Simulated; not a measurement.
## Ga2Cu: element substitutions

Consider Ga2Cu (space group P4/mmm, No. 123; a = 2.803 Å, c = 5.743 Å).

Each row replaces one element on all its sites; cell and atoms are relaxed.

Method: PBEsol (plane waves to 420 eV, PAW, spin-orbit coupling left out).

```
change   c/a ratio     density  shortest interatomic distance
-------  ---------  ----------  -----------------------------
base         2.049  7.47 g/cm³                        2.485 Å
Cu → Ag      2.083         ___                        2.484 Å
Cu → As        ___         ___                        2.518 Å
Cu → Mn      2.235  7.47 g/cm³                            ___
```

Task: Complete the table.

Result: 
- Cu → Ag, density: 7.76 g/cm³
- Cu → As, c/a ratio: 1.488
- Cu → As, density: 5.80 g/cm³
- Cu → Mn, shortest interatomic distance: 2.528 Å

Other magnetic orders, which the real material may have, were not ruled out. Stability against distortions was not tested. As relaxed here, Ga2Ag, Ga2As and MnGa2 are hypothetical phases, not in the database extracts checked. Spin-polarised in the final run: MnGa2; the other runs are not. An odd electron count without spin: Ga2Ag, Ga2Cu and Ga2As. Ga2As changed shape or symmetry markedly on relaxing and may have left the parent's structure type.

The program is a first-principles code.
